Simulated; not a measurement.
Take ZnCu2SnS4 (space group I-4, No. 82; a = 5.468 Å, c = 10.935 Å) as the base. Axes: x, y, z lie along a, b, c of the conventional cell.

Method: PBE, scalar-relativistic without spin-orbit coupling.

Before the change:

- Shortest interatomic distance = 2.317 Å
- Pressure = 0.0 GPa

Now apply this change: the cell is stretched by 1.50 % along x with no lateral relaxation, atoms relaxed at fixed cell.

Task: How does this affect the shortest interatomic distance, energy relative to the base and pressure?

Result: The shortest interatomic distance rises by 0.012 Å (2.317 Å → 2.329 Å); the energy increases by 1.3 meV/atom; the pressure (mean of the normal stresses, compression positive) goes from zero to -1.0 GPa.

The cells carry an imposed strain or load. Stability against distortions was not tested. The final runs are not spin-polarised. Gaps under 0.05 eV, about the width of the smearing, are given as zero.
